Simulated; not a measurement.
Base system: CuI in the zinc blende structure (space group F-43m, No. 216; a = 5.939 Å). Axes: x, y, z lie along the cube axes.

Structures relaxed with PBEsol, no spin-orbit coupling.

Base:

Simulated powder pattern, Cu Kα1, λ = 1.54056 Å (kinematic, ideal powder, no thermal factors, no anomalous dispersion; the 8 strongest lines at most, above 2 %, up to 2θ = 90°):

| 2θ (°) | I/Imax (%) | hkl |
|---|---|---|
| 25.96 | 100 | (111) |
| 30.07 | 7.7 | (200) |
| 43.04 | 70 | (220) |
| 50.95 | 46 | (311) |
| 62.50 | 11 | (400) |
| 68.85 | 18 | (331) |
| 78.89 | 22 | (422) |
| 84.74 | 14 | (511) |

It is then changed as follows: the cell is compressed by 0.50 % along z with no lateral relaxation, atoms relaxed at fixed cell.

After the change:

Simulated powder pattern, Cu Kα1, λ = 1.54056 Å (kinematic, ideal powder, no thermal factors, no anomalous dispersion; the 8 strongest lines at most, above 2 %, up to 2θ = 90°):

| 2θ (°) | d (Å) | I/Imax (%) | hkl |
|---|---|---|---|
| 26.01 | 3.423 | 100 | (111) |
| 43.04 | 2.100 | 23 | (220) |
| 43.15 | 2.095 | 46 | (202) |
| 50.98 | 1.790 | 31 | (311) |
| 51.18 | 1.783 | 15 | (311) family, largest index along z |
| 62.50 | 1.485 | 7.4 | (400) |
| 69.04 | 1.359 | 12 | (331) family, smallest index along x or y |
| 78.97 | 1.211 | 15 | (422) |

The indices refer to the base's conventional cell; one index is shown for lines that coincide. The space group is now I-4m2 (No. 119).

The cells carry an imposed strain or load. Whether these cells are dynamically stable was not tested. The final runs are not spin-polarised.
